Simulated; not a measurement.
BeSe: response to strain

Start from BeSe in the zinc blende structure (space group F-43m, No. 216).

```yaml
crystal:
  lattice:
    - [0.00000, 2.58878, 2.58878]
    - [2.58878, 0.00000, 2.58878]
    - [2.58878, 2.58878, 0.00000]
  atoms:
    - { symbol: Be, position: [0.00000, 0.00000, 0.00000] }
    - { symbol: Se, position: [0.25000, 0.25000, 0.25000] }
```

Cartesian axes are those of the cell as printed.

Strains are applied to the cell and any free atomic positions relax.

Computed with an electronic-structure code, PBE, PAW, cutoff 420 eV, no SOC.

Notes on the quantities. energy relative to the base: free energy F.

```json
[
 {"uniaxial strain ε_zz (%)": "-3", "energy relative to the base (meV/atom)": "6.4"},
 {"uniaxial strain ε_zz (%)": "-2.5", "energy relative to the base (meV/atom)": "?"},
 {"uniaxial strain ε_zz (%)": "-2", "energy relative to the base (meV/atom)": "2.8"},
 {"uniaxial strain ε_zz (%)": "-1.5", "energy relative to the base (meV/atom)": "1.6"},
 {"uniaxial strain ε_zz (%)": "-1", "energy relative to the base (meV/atom)": "0.7"},
 {"uniaxial strain ε_zz (%)": "-0.5", "energy relative to the base (meV/atom)": "0.2"},
 {"uniaxial strain ε_zz (%)": "0", "energy relative to the base (meV/atom)": "0.0"}
]
```

### Question
Fit ΔE = Aε² + Bε³ (ε in %) to the rows shown and predict the withheld row.

### Answer
Least squares on the printed values gives A = 0.694 and B = -0.0055 meV/atom (largest residual 0.0 meV/atom); this predicts 4.4 meV/atom, and the run gives 4.4 meV/atom, in agreement.

Stability against distortions was not tested.
